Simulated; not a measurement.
## HgTe in the zinc blende structure (space group F-43m, No. 216)

```yaml
crystal:
  lattice:
    - [0.00000, 3.32546, 3.32546]
    - [3.32546, 0.00000, 3.32546]
    - [3.32546, 3.32546, 0.00000]
  atoms:
    - { symbol: Te, position: [0.25000, 0.25000, 0.25000] }
    - { symbol: Hg, position: [0.00000, 0.00000, 0.00000] }
```

Level of theory: PBE/PAW, no spin-orbit coupling. k-mesh 9×9×9 (Γ-centred); smearing 0.05 eV (Fermi–Dirac).

The volume per atom is 36.78 Å³ and the density is 7.41 g/cm³. The band gap is zero. The total energy is -10396.874 eV/atom (σ→0; compares only within this code and set-up).

With Hg and Te present, leaving out spin-orbit coupling can change the band edges. Stability against distortions was not tested. The final runs are not spin-polarised. The zero gap is a property of the material: zinc blende HgTe is a semimetal with an inverted band order, whose highest filled and lowest empty bands touch at Γ by symmetry.
